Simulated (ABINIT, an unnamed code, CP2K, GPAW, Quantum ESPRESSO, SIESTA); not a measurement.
One structure in several programs: LiI (Fm-3m, 2 atoms in the cell)

Relaxation of cell and atoms.

```
LiI
1.0
    0.00000     2.92748     2.92748
    2.92748     0.00000     2.92748
    2.92748     2.92748     0.00000
Li I
1 1
Direct
  0.00000   0.00000   0.00000
  0.50000   0.50000   0.50000
```

Shared settings, as the unnamed code writes them: kpoints.mp_grid.grid = 8 8 8; scf.occupations.method = fixed. Potentials and cutoffs stand in the table.

```csv
code,model,final volume (Å³/atom),gap on the mesh (eV),cutoff
ABINIT,"PBE, norm-conserving pseudopotentials (PseudoDojo nc-sr-05 PBE standard)",27.28,4.240,1007 eV
GPAW,"PBE, GPAW PAW datasets PBE (gpaw-data 1.0.1)",27.08,4.283,600 eV
Quantum ESPRESSO,"PBE, SSSP 1.1.2 precision (PBE) pseudopotentials",27.22,4.255,50 Ry
SIESTA,"GGA PBE, numerical atomic orbitals DZP, PseudoDojo PBE standard norm-conserving potentials (rewritten from UPF to PSML)",27.31,4.535,grid 400 Ry
unnamed code,"PBE, default PAW files",27.29,4.250,default
CP2K,"PBE, GPW, DZVP-MOLOPT-SR-GTH basis, GTH-PBE potentials (GTH_POTENTIALS)",27.64,4.141,grid 400 Ry
```

Gaps are read on the mesh.

On the unnamed code's run: spin-orbit coupling is off.

The spread over the programs that give each value: final volume within 0.56 Å³/atom; gap on the mesh within 0.394 eV. GPAW's relaxation stopped at a loose threshold (0.03 eV/Å) with a stress of about 0.16 GPa left. In a crystal as soft as LiI, that is enough to shift the volume by about as much as GPAW's differs from those of the other plane-wave programs, so its smaller volume is no sign of a difference between the potentials.

SIESTA and CP2K use small atom-centred bases, whose incompleteness enters pressures, forces and empty levels differently from a plane-wave cutoff. The programs treat the finite-basis stress differently while the cell relaxes: the unnamed code adds an estimate of it, ABINIT smooths its cutoff (ecutsm).

The starting cell comes from a database of computed structures (which also holds hypothetical and non-ambient phases and stackings), without a prior relaxation at this level. Its lattice was rescaled by a random factor within 2.5 % of one.

Keys are those of the unnamed code.
